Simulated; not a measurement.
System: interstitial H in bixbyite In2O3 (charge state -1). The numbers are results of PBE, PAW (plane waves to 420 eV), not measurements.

80-site cell at the relaxed PBE lattice, one k-point at (0.250, 0.250, 0.250), smearing 0.01 eV, spin-restricted, no finite-size correction. Static, classical nuclei. The charge state is imposed; whether it is stable for some Fermi level was not computed. At both ends H is bound to O as a hydroxyl, so this is a proton's step with two electrons in the conduction band, not a hydride ion's. Sites that were not tried may lie lower. The start lies 0.62 eV above the lowest site run (PBE).

Barriers: single points on a 2×2×2 k-point mesh shifted by half a step at the bands' geometries.

The step: several atoms move together, H the farthest. Atoms about the jump, Cartesian Å from the middle of the jump, before and after:

| atom | x0 | y0 | z0 | x1 | y1 | z1 |
|---|---|---|---|---|---|---|
| H1 | -0.05 | -0.81 | -0.06 | 0.05 | 0.81 | 0.06 |
| O2 | -0.71 | 1.10 | 0.31 | -0.76 | 1.35 | -0.05 |
| O3 | 0.06 | -1.61 | 0.50 | -0.26 | -1.42 | 0.42 |
| In4 | -1.93 | -0.20 | -0.92 | -1.81 | -0.38 | -0.91 |
| In5 | 0.61 | 0.13 | 1.94 | 0.63 | -0.06 | 1.95 |
| O6 | 2.08 | 1.15 | 0.78 | 1.93 | 1.17 | 0.73 |
| O7 | -0.39 | -1.09 | -2.26 | -0.38 | -1.10 | -2.42 |
| O8 | -3.02 | -1.10 | 0.74 | -3.08 | -1.10 | 0.74 |
| In9 | 0.93 | -2.65 | -1.24 | 0.84 | -2.52 | -1.15 |
| In10 | 0.85 | 2.57 | -0.49 | 0.96 | 2.80 | -0.59 |
| In11 | -1.73 | -2.53 | 1.78 | -1.70 | -2.53 | 1.75 |
| O12 | -0.71 | -1.17 | 3.18 | -0.70 | -1.22 | 3.25 |

Predict the transition state.


| atom | x | y | z |
|---|---|---|---|
| H1 | -0.30 | -0.11 | 0.23 |
| O2 | -0.67 | 1.06 | 0.19 |
| O3 | -0.14 | -1.33 | 0.41 |
| In4 | -1.92 | -0.32 | -1.00 |
| In5 | 0.72 | 0.11 | 2.04 |
| O6 | 2.08 | 1.17 | 0.79 |
| O7 | -0.42 | -1.10 | -2.41 |
| O8 | -3.05 | -1.10 | 0.70 |
| In9 | 0.86 | -2.51 | -1.17 |
| In10 | 0.87 | 2.59 | -0.50 |
| In11 | -1.68 | -2.48 | 1.74 |
| O12 | -0.66 | -1.17 | 3.22 |
It lies 0.37 eV above the start and 0.37 eV above the end. The saddle point's order was not checked.
